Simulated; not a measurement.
Start of a relaxation of fluorite-type NiSi2 (0 0 1) on Si0.875Ge0.125, ordered (0 0 1), C on 1 of 2 substrate sites at each interface (film strained to the substrate, faces as cut), prepared with a machine-learned potential:

```xyz
42
Lattice="5.5003 0.0000 -0.1225 0.0000 5.5003 -0.0290 1.6920 -2.9055 22.2029" Properties=species:S:1:pos:R:3 pbc="T T T"
Ge     4.9504     0.0625     2.7227
Si     2.2071     2.8185     2.7896
Si     0.8767     4.1755     4.2018
Si     3.6218     1.4812     4.1526
C      2.0968     0.0367     0.3389
Si     4.8788     2.8155     0.4747
Si     3.2649     4.3888     1.3882
Si     1.0432     1.2585     1.4537
Ge     5.1193     0.1144     8.2528
Si     2.3516     2.8283     8.2758
Si     1.1866     4.3457     9.6630
Si     3.5885     1.3299     9.6548
Si     2.2899     0.0781     5.5485
Si     5.0356     2.8344     5.4773
Si     3.6870     4.1903     6.8679
Si     0.9584     1.4890     6.9257
C      2.4226     0.0611    10.3083
Si     4.9411     3.2225    11.0079
Ni     1.9912     1.1803    16.5135
Ni     4.8858    -1.5982    16.5477
Ni     4.7462     1.1234    13.9891
Ni     2.0551    -1.5599    13.7844
Ni     2.4170     1.3001    21.6432
Ni     5.1589    -1.4943    21.6980
Ni     4.8299     1.1760    19.0371
Ni     2.2592    -1.6397    19.1441
Si     3.4336     2.5611    15.2126
Si     6.2075    -0.3293    15.1514
Si     6.1808     2.5031    15.0816
Si     3.3727    -0.2727    15.2194
Si     6.3447     2.0922    12.5230
Si     2.3952     0.2417    12.1310
Si     3.3209     2.3995    12.7058
Si     5.7052    -0.4804    12.6978
Si     3.7689     2.6840    20.5174
Si     6.4459    -0.0986    20.3045
Si     6.3392     2.5137    20.3105
Si     3.6317    -0.2494    20.4159
Si     6.2640     2.5559    17.8013
Si     3.4902    -0.1974    17.7819
Si     3.4803     2.4970    17.7313
Si     6.2785    -0.2439    17.7880
```

Computed with PBE (plane waves to 420 eV, PAW). Scalar-relativistic, without spin–orbit coupling; the runs are not spin-polarised. Its k-point mesh 5×5×1, Fermi–Dirac width 0.05 eV.

Held fixed: cell quantities a, b, gamma; free forces relaxed under 0.04 eV/Å.

**Question.** What does it relax into, and how much energy is released?

**Answer.** The energy falls by 1.048 eV, and the end has space group P1.

```xyz
42
Lattice="5.4974 -0.0007 -0.2184 -0.0006 5.5002 -0.0497 1.3083 -2.9883 22.3763" Properties=species:S:1:pos:R:3 pbc="T T T"
Ge     4.8937     0.0316     2.7448
Si     2.1397     2.7767     2.8382
Si     0.8004     4.1110     4.2683
Si     3.5929     1.4724     4.1810
C      2.0405     0.0045     0.3882
Si     4.7952     2.7568     0.4462
Si     3.2065     4.3534     1.3853
Si     0.9627     1.1851     1.4976
Ge     5.1567     0.0906     8.2523
Si     2.3505     2.7825     8.3189
Si     1.2671     4.3484     9.7504
Si     3.5982     1.2768     9.6864
Si     2.2605     0.0437     5.5818
Si     4.9913     2.8133     5.4992
Si     3.6757     4.1690     6.9064
Si     0.9370     1.4629     6.9759
C      2.5778    -0.0407    10.5838
Si     4.9131     3.1553    10.8373
Ni     1.6900     1.1180    16.5807
Ni     4.4977    -1.6813    16.5227
Ni     4.2826     1.0319    13.8168
Ni     1.6548    -1.5992    13.9448
Ni     1.9806     1.1874    21.8286
Ni     4.6414    -1.6735    21.7524
Ni     4.5694     1.0950    19.1209
Ni     1.8405    -1.6293    19.2530
Si     3.0436     2.4877    15.1794
Si     5.7579    -0.2986    15.0913
Si     5.7830     2.4626    15.0384
Si     3.0489    -0.2973    15.2613
Si     6.1023     2.0191    12.4941
Si     2.4072     0.2023    12.3989
Si     3.0596     2.6162    12.5647
Si     5.5033    -0.4430    12.4973
Si     3.2619     2.4992    20.5479
Si     6.0060    -0.2554    20.4204
Si     6.0075     2.4956    20.4042
Si     3.2618    -0.2556    20.5597
Si     5.8986     2.4745    17.7695
Si     3.1413    -0.2665    17.8679
Si     3.1496     2.4707    17.8372
Si     5.9044    -0.2737    17.7511
```
